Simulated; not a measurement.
Al12W (Im-3, No. 204), relaxed (plane waves) with several density functionals, some with dispersion corrections or nonlocal correlation. Each gives its own volume and its own bulk modulus:

```tsv
level	V0 (Å³/atom)	bulk modulus (GPa)	ln V0	ln B0
PBEsol-D3(BJ)	15.913	106.0	2.7671	4.6634
r²SCAN-D4	16.300	99.42	2.7912	4.5994
r²SCAN+rVV10	16.410	97.64	2.7979	4.5813
PBEsol	16.475	96.88	2.8018	4.5735
r²SCAN	16.485	95.59	2.8025	4.5601
rVV10	16.801	87.93	2.8214	4.4765
```

Question: Fit a straight line to ln B0 against ln V0. What does it predict for LDA, whose volume is 16.109 Å³/atom?

Answer: With x = ln V0 and y = ln B0: means 2.79698 and 4.57570; Σ(Δx Δy) = -0.005271, Σ(Δx²) = 0.001577, so the slope is -3.34. At x = 2.7794 the line gives y = 4.57570 + (-3.34) × (2.7794 − 2.79698) = 4.6344, or 103.0 GPa. The run with LDA gives 99.26 GPa, -3.6 % from the line. The rows used scatter about it by up to 1.7 %, while the largest value lies 21 % above the smallest.

The program's density-functional and Hartree–Fock values are scalar-relativistic unless marked +SOC, with PAW data made under PBE.

The program is a first-principles code.
